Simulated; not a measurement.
Take an 8-atom supercell of Ag in the fcc (Cu type) structure (space group Fm-3m, No. 225; a = 4.1492 Å) at its relaxed geometry as the base.

(Cell as relaxed with PBE.)

Levels (PAW, earlier PAW set): PBE (420 eV, scalar-relativistic without spin-orbit coupling); PBEsol (420 eV, no spin-orbit coupling).

Each level relaxes its own structure.

Perturbation: a neutral Li interstitial (started 2.07 Å from the nearest host atom), atoms relaxed at fixed cell, starting from a slightly rattled geometry.

| quantity | PBE | PBEsol |
|---|---|---|
| largest displacement of a host atom from its site in the perfect cell | 0.13 Å | (withheld) |
| final site of the added atom | 6 Ag at 2.20 Å (octahedral) | (withheld) |
| pressure | 11.5 GPa | (withheld) |

Problem. Given the PBE results, estimate those of PBEsol.

Solution. 
- largest displacement of a host atom from its site in the perfect cell, PBEsol: 0.12 Å
- final site of the added atom, PBEsol: 6 Ag at 2.14 Å (octahedral)
- pressure, PBEsol: 14.3 GPa

Both leave the added atom in the octahedral site, with slightly shorter Li–Ag distances in PBEsol; PBE's pressure lies 2.72 GPa below PBEsol's. Neither level is exact; PBEsol is the comparison here, not a measurement.

The cell is small, so the values are those of an ordered compound at a high defect concentration; dilute-limit values will differ.
